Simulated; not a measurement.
This input is the reference run, CdSe in the wurtzite structure (space group P6_3mc, No. 186), computed with PBE (PAW; 420 eV plane waves; no spin-orbit coupling), earlier PAW set:

Input:
```yaml
crystal:
  lattice:
    - [4.3828760132, 0, 0]
    - [-2.1914380066, 3.795681969, 0]
    - [0, 0, 7.154669356]
  atoms:
    - { symbol: Cd, position: [0.6666666667, 0.3333333333, 0.0004720293] }
    - { symbol: Cd, position: [0.3333333333, 0.6666666667, 0.5004720293] }
    - { symbol: Se, position: [0.6666666667, 0.3333333333, 0.6247279707] }
    - { symbol: Se, position: [0.3333333333, 0.6666666667, 0.1247279707] }
basis: { ecutwfc: 420, ecutrho_ratio: 4, xc_grid: 2, fft_grid_basis: typed }
kpoints: { mp_grid: { grid: [9, 9, 5] } }
hamiltonian:
  xc: pbe
  dispersion: none
  pseudopotentials: { paw: { folder: ./paw }, kind: paw }
scf: { occupations: { method: fermi_dirac, width: 0.05 }, convergence: { dr2_threshold: 0.0000000004 } }
output: { forces: true, stress: true }
```

Problem. Write the input for this change: the cell is scaled by 0.9899 in all directions, atoms relaxed at fixed cell.

Solution. 
Input:
```yaml
crystal:
  lattice:
    - [4.3386089654, 0, 0]
    - [-2.1693044827, 3.7573455811, 0]
    - [0, 0, 7.0824071955]
  atoms:
    - { symbol: Cd, position: [0.6666666667, 0.3333333333, 0.0004720293] }
    - { symbol: Cd, position: [0.3333333333, 0.6666666667, 0.5004720293] }
    - { symbol: Se, position: [0.6666666667, 0.3333333333, 0.6247279707] }
    - { symbol: Se, position: [0.3333333333, 0.6666666667, 0.1247279707] }
basis: { ecutwfc: 420, ecutrho_ratio: 4, xc_grid: 2, fft_grid_basis: typed }
kpoints: { mp_grid: { grid: [9, 9, 5] } }
hamiltonian:
  xc: pbe
  dispersion: none
  pseudopotentials: { paw: { folder: ./paw }, kind: paw }
scf: { occupations: { method: fermi_dirac, width: 0.05 }, convergence: { dr2_threshold: 0.0000000004 } }
relax: { f_tol: 0.005, max_steps: 50 }
output: { forces: true, stress: true }
checkpoint: { write: state.ck, write_every: 1000 }
```
This is the input that was run. The force threshold, step limit and checkpoint settings are choices that the change doesn't fix.

The reference cell is relaxed; the scaled cell carries an imposed strain. Stability against distortions was not tested.
